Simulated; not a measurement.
Here is the system:

End structure of a constructed model of the (111)B surface of zinc-blende InAs (in the relaxation 3 As–Mg bonds formed), As-terminated, 2x2 Mg adatom at T4 (bottom of the slab: 3 H on 4 bottom sites):

```xyz
36
Lattice="8.7479 0.0000 0.0000 -4.3739 7.5759 0.0000 0.0000 0.0000 31.5000" Properties=species:S:1:pos:R:3 pbc="T T T"
In     2.1244     1.2988     9.7073
In     6.6212     1.3000     9.7017
In    -0.0022     4.9797     9.7017
In     4.3636     5.0566    10.3728
As    -0.0010     2.5258    10.7431
As     4.3720     2.4432    10.7072
As    -2.1168     6.3560    10.7072
As     2.1052     6.3604    10.6974
In     0.0000     2.5253    13.3943
In     4.3739     2.5253    13.3943
In    -2.1870     6.3132    13.3943
In     2.1870     6.3132    13.3943
As     0.0000     0.0000    14.2872
As     4.3739     0.0000    14.2872
As    -2.1870     3.7879    14.2872
As     2.1870     3.7879    14.2872
In    -0.0966    -0.0588    16.9661
In     4.4671    -0.0538    16.9693
In    -2.1900     3.7897    16.9975
In     2.1896     3.9010    16.9661
As     2.1841     1.2643    17.4388
As     6.5604     1.2753    17.9905
As    -0.0112     5.0447    17.9905
As     4.3845     5.0445    17.9971
In     2.1855     1.2635    19.9971
In     6.5595     1.1488    20.7439
In     0.0979     5.1087    20.7439
In     4.2716     5.1097    20.7481
As     0.1507     2.4383    21.4980
As     4.2186     2.4378    21.4984
As    -2.1888     6.4915    21.4984
As     2.1828     6.3156    21.9214
H      2.1763     1.2688     7.9664
H      6.5690     1.2949     7.9608
H     -0.0239     5.0274     7.9608
Mg     2.1863     1.2630    22.8235
```

Model: 36-atom slab, 15.4 Å thick at the start with caps and adatoms, 3x3x1 mesh, Fermi-Dirac 0.025 eV, dipole correction, 8 atoms held, the rest relaxed; start symmetry kept, larger cells not searched; spin-polarised, no spin-orbit, no U. The slab shows no gap over 0.04 eV on its mesh. The starting moment vanished. In PBE it lies 0.06 eV a 1x1 cell over the lowest computed structure of the same composition (2x2 Mg adatom at H3).

Problem. Predict the work function of the top face from PBE.

Solution. 4.52 eV
